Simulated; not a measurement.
Consider InN in the zinc blende structure (space group F-43m, No. 216; a = 4.9866 Å).

It is then changed as follows: a fraction x = 0.667 of the In sites is given to Ga, ordered in a cell of 6 atoms (starting symmetry Imm2) and fully relaxed.

The other end (x = 1) is GaN in the zinc blende structure (space group F-43m, No. 216): 11.38 Å³/atom, gap 1.70 eV; this end may not be an ambient phase.

Levels (PAW): PBEsol (420 eV, without spin-orbit coupling); PBEsol+SOC (420 eV, noncollinear with spin-orbit coupling).

The geometry is relaxed with PBEsol.

| Item | Result |
|---|---|
| PBEsol width of the top valence band | 1.77 eV |
| PBEsol band gap | 0.69 eV |
| PBEsol valence-band top at Γ | 0.00, -0.10, -0.14 eV |
| PBEsol pressure | 0.00 GPa |

With PBEsol+SOC at the same geometry, the width of the top valence band drops by 0.03 eV (1.77 eV → 1.74 eV); the band gap is still 0.69 eV; the valence-band top at Γ (three highest Kramers pairs, from the VBM) stays 0.00, -0.10, -0.14 eV; the pressure stays essentially unchanged (0.00 GPa against -0.05 GPa).

Single points use the geometry relaxed with PBEsol. Differences between runs with and without spin-orbit coupling are approximate. Each cell is one ordered arrangement of few atoms, which overstates ordering effects compared with a random alloy. Whether these cells are dynamically stable was not tested. The runs without spin-orbit coupling are not spin-polarised. This is not the structure that InN has at room temperature and ambient pressure. This is not the structure that GaN has at room temperature and ambient pressure. The zero or small gap of InN can change with the level of theory.
